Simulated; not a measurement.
Consider the strain energy of ZnS, cell A over cell B. The value is E(A) − E(B), in meV per atom.

A: ZnS (wurtzite, P6₃mc), 4 atoms in the cell, strained: lattice held at the given values, k-point mesh 9×9×5 on the run's own vectors.
```
CELL_PARAMETERS angstrom
      3.65357     0.00000     0.00000
     -1.82678     3.16408     0.00000
      0.00000     0.00000     6.36274
ATOMIC_POSITIONS crystal
  Zn 0.33333 0.66667 0.00656
  Zn 0.66667 0.33333 0.50656
  S  0.33333 0.66667 0.36844
  S  0.66667 0.33333 0.86844
```

B: ZnS (wurtzite, P6₃mc), 4 atoms in the cell, strained: lattice held at the given values, k-point mesh 9×9×5 on the run's own vectors.
```xyz
4
Lattice="3.8058 0.0000 0.0000 -1.9029 3.2959 0.0000 0.0000 0.0000 6.2380" Properties=species:S:1:pos:R:3 pbc="T T T"
Zn     0.0000     2.1973     0.0012
Zn     1.9029     1.0986     3.1201
S      0.0000     2.1973     2.3381
S      1.9029     1.0986     5.4571
```

Plane-wave PAW calculations with the program, its default PAW set, cutoff 420 eV, 500 eV for r2SCAN. The structures are at rest with PBE, within the held lattices; other levels are single points on them. HSE06 runs on coarser k-point meshes, mended by the PBE difference between the two meshes. Neutral cells; Fermi-Dirac smearing of at most 0.05 eV in the solids, energies taken to zero width. The lattices are those relaxed with PBE or held as stated, so at other levels the solids can be strained, which adds to the spread. A dispersion term (D3(BJ), or D4 for r2SCAN) was computed beside these levels and is taken off wherever the name lacks it. Static lattices, no vibrational contributions.

### Question
Estimate the value that HSE06 returns for this input.

### Answer
46 meV/atom for A less B, so ZnS (wurtzite, P6₃mc) (B) lies lower.

### Question
List the value at the remaining levels and say how far they part.

### Answer
| Functional | value (meV/atom) | less HSE06 |
|---|---|---|
| PBE | 49 | 3 |
| r2SCAN | 34 | -12 |

The levels span 15 meV/atom, from r2SCAN (34) to PBE (49).
